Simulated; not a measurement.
Start of a relaxation of (CaS)6/(LiBr)6 rock salt (001) superlattice on LiBr:

```
CELL_PARAMETERS angstrom
      3.89616     0.00000     0.00000
      0.00000     3.89616     0.00000
      0.00000     0.00000    34.13100
ATOMIC_POSITIONS crystal
  Ca 0.00000 0.00000 0.00000
  S  0.50000 0.50000 0.00000
  Ca 0.50000 0.50000 0.08595
  S  0.00000 0.00000 0.08595
  Ca 0.00000 0.00000 0.17190
  S  0.50000 0.50000 0.17190
  Ca 0.50000 0.50000 0.25784
  S  0.00000 0.00000 0.25784
  Ca 0.00000 0.00000 0.34379
  S  0.50000 0.50000 0.34379
  Ca 0.50000 0.50000 0.42974
  S  0.00000 0.00000 0.42974
  Li 0.00000 0.00000 0.51307
  Br 0.50000 0.50000 0.51307
  Li 0.50000 0.50000 0.59379
  Br 0.00000 0.00000 0.59379
  Li 0.00000 0.00000 0.67451
  Br 0.50000 0.50000 0.67451
  Li 0.50000 0.50000 0.75523
  Br 0.00000 0.00000 0.75523
  Li 0.00000 0.00000 0.83595
  Br 0.50000 0.50000 0.83595
  Li 0.50000 0.50000 0.91667
  Br 0.00000 0.00000 0.91667
```

Calculation: PBE (plane waves to 420 eV, PAW). Spin–orbit coupling is left out. Its k-point mesh 6×6×1, Fermi–Dirac width 0.01 eV.

Held fixed: cell quantities a, b, angles; free forces relaxed under 0.02 eV/Å.

Q: What does it relax into, and how much energy is released?

A: The energy falls by 0.157 eV, and the end has space group P4/nmm, which the start had and the run cannot lower.

```
CELL_PARAMETERS angstrom
      3.89616     0.00000     0.00000
      0.00000     3.89616     0.00000
      0.00000     0.00000    34.09822
ATOMIC_POSITIONS crystal
  Ca 0.00000 0.00000 0.00365
  S  0.50000 0.50000 0.00187
  Ca 0.50000 0.50000 0.08721
  S  0.00000 0.00000 0.08771
  Ca 0.00000 0.00000 0.17250
  S  0.50000 0.50000 0.17233
  Ca 0.50000 0.50000 0.25724
  S  0.00000 0.00000 0.25741
  Ca 0.00000 0.00000 0.34254
  S  0.50000 0.50000 0.34203
  Ca 0.50000 0.50000 0.42609
  S  0.00000 0.00000 0.42787
  Li 0.00000 0.00000 0.50433
  Br 0.50000 0.50000 0.51274
  Li 0.50000 0.50000 0.59554
  Br 0.00000 0.00000 0.59311
  Li 0.00000 0.00000 0.67355
  Br 0.50000 0.50000 0.67477
  Li 0.50000 0.50000 0.75619
  Br 0.00000 0.00000 0.75497
  Li 0.00000 0.00000 0.83420
  Br 0.50000 0.50000 0.83663
  Li 0.50000 0.50000 0.92541
  Br 0.00000 0.00000 0.91700
```
